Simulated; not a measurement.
# A computed series for PbS: point defects

Base system: a 16-atom supercell of PbS in the rock salt structure (space group Fm-3m, No. 225; a = 5.903 Å) at its relaxed geometry.

One neutral defect a cell, atoms relaxed at fixed cell.

The values are results of an electronic-structure code, PBEsol, PAW, cutoff 420 eV, scalar-relativistic without spin-orbit coupling, not measurements.

```tsv
case	largest displacement of a host atom from its site in the perfect cell	pressure
perfect supercell	–	0.0 GPa
Tl on a Pb site	0.04 Å	-0.5 GPa
Pb on a S site (antisite)	0.09 Å	[?]
S vacancy	0.07 Å	[?]
Pb vacancy	[?]	-0.9 GPa
```

What belongs in the blanks?


- Pb on a S site (antisite), pressure: 1.5 GPa
- S vacancy, pressure: -1.4 GPa
- Pb vacancy, largest displacement of a host atom from its site in the perfect cell: 0.24 Å

The cell is small, so the values are those of an ordered compound at a high defect concentration; dilute-limit values will differ. The mesh was chosen for an insulator and is coarse for any defect cell without a gap. Seeded moments were not kept for Tl on a Pb site, Pb on a S site (antisite), S vacancy and Pb vacancy.
